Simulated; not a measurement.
```yaml
crystal:
  lattice:
    - [3.48297, 0.00000, 0.00000]
    - [-1.74149, 3.01634, 0.00000]
    - [0.00000, 0.00000, 33.50000]
  atoms:
    - { symbol: Se, position: [0.66667, 0.33333, 0.27233] }
    - { symbol: Ti, position: [0.00000, 0.00000, 0.31924] }
    - { symbol: Se, position: [0.33333, 0.66667, 0.36556] }
    - { symbol: Se, position: [0.66667, 0.33333, 0.45342] }
    - { symbol: Ti, position: [0.33333, 0.66667, 0.50012] }
    - { symbol: Se, position: [0.00000, 0.00000, 0.54645] }
    - { symbol: Se, position: [0.66667, 0.33333, 0.63436] }
    - { symbol: Ti, position: [0.00000, 0.00000, 0.68090] }
    - { symbol: Se, position: [0.33333, 0.66667, 0.72763] }
```

The numbers are results of PBE+D3(BJ) (plane waves to 420 eV, PAW), not measurements. Spin–orbit coupling is left out; the runs are not spin-polarised. Its k-point mesh 15×15×1, Fermi–Dirac width 0.05 eV. A dipole correction is on.

**Question.** Name the layers and their stacking, and give its main results.

**Answer.** 3 layers of TiSe2, started at antiparallel, shifted by (1/3,2/3) (TiSe2 octahedral (1T); facing atoms over hollows or bridges).
step of the vacuum level across the stack (top less bottom): -0.05 eV
work functions of the lower and upper faces: 5.35 and 5.30 eV
